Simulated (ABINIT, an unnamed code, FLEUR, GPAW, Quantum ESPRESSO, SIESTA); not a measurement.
**P (P1, 4 atoms in the cell) computed with different codes at matched settings**

Self-consistent single point.

```
CELL_PARAMETERS angstrom
      1.65500    -5.24000     0.00000
      1.65500     5.24000     0.00000
      0.00000     0.00000     4.38000
ATOMIC_POSITIONS crystal
  P  0.09899 0.89867 0.91784
  P  0.39616 0.60133 0.41118
  P  0.59473 0.38986 0.58512
  P  0.91013 0.11014 0.08587
```

Shared settings, as the unnamed code writes them: kpoints.mp_grid.grid = 1 1 1; scf.occupations.method = fermi_dirac; scf.occupations.width = 0.0015 Ry. Potentials and cutoffs stand in the table.

| code | model | pressure (GPa) | largest force (eV/Å) | cutoff |
|---|---|---|---|---|
| ABINIT | PBE, PAW (JTH v2.0 PBE PAW) | 12.42 | 3.621 | 571 eV |
| unnamed code | PBE, default PAW files | 12.49 | 3.612 | default |
| SIESTA | GGA PBE, numerical atomic orbitals DZP, PseudoDojo PBE standard norm-conserving potentials (rewritten from UPF to PSML) | 11.51 | 4.017 | grid 350 Ry |
| Quantum ESPRESSO | PBE, SSSP 1.1.2 efficiency (PBE) pseudopotentials | 12.64 | 3.635 | 40 Ry |
| FLEUR | PBE, all-electron FLAPW (FLEUR), scalar-relativistic valence | – | 3.621 | Kmax 4.3 1/bohr |
| GPAW | PBE, GPAW PAW datasets PBE (gpaw-data 1.0.1) | 12.87 | 3.654 | 600 eV |

Size of the force on each atom (eV/Å): Sizes of forces hide their directions.

| code | P1 | P2 | P3 | P4 |
|---|---|---|---|---|
| ABINIT | 3.257 | 3.475 | 3.142 | 3.621 |
| unnamed code | 3.250 | 3.465 | 3.135 | 3.612 |
| SIESTA | 3.651 | 3.893 | 3.554 | 4.017 |
| Quantum ESPRESSO | 3.270 | 3.489 | 3.156 | 3.635 |
| FLEUR | 3.257 | 3.473 | 3.141 | 3.621 |
| GPAW | 3.292 | 3.505 | 3.175 | 3.654 |

A dash marks a value that a program does not give, or that is left out as unsure.

The spread over the programs that give each value: pressure within 1.36 GPa; largest force within 0.405 eV/Å.

SIESTA uses small atom-centred bases, whose incompleteness enters pressures, forces and empty levels differently from a plane-wave cutoff. FLEUR treats all electrons, but the usual bases taken here (sphere radii, linearisation, local orbitals, empty states) were not tested for convergence, so the values are no reference for the others. The unnamed code's pressure is given at a fixed set of plane waves, as the other plane-wave codes print theirs. In the pressure, SIESTA (by 1.05) lies more than 1 GPa from the median of the plane-wave programs. In the force vectors, SIESTA (by 0.418) lies more than 0.08 eV/Å from the median of the plane-wave programs.

On the base mesh (5 5 4) the same programs gave: the unnamed code pressure 3.66 GPa, gap on the mesh 0.172 eV; Quantum ESPRESSO pressure 3.79 GPa; ABINIT pressure 3.59 GPa; GPAW pressure 4.01 GPa; SIESTA pressure 4.32 GPa.

The values differ from the base mesh's, so the mesh still matters here: the table compares the programs at equal settings.

The starting cell has typed, rounded lattice constants, without a prior relaxation at this level. Its atoms were displaced at random from the sites of space group no. 64.

Left out of this page: CP2K (on another mesh); Elk (not drawn, or without a comparable value).

Keys are those of the unnamed code.
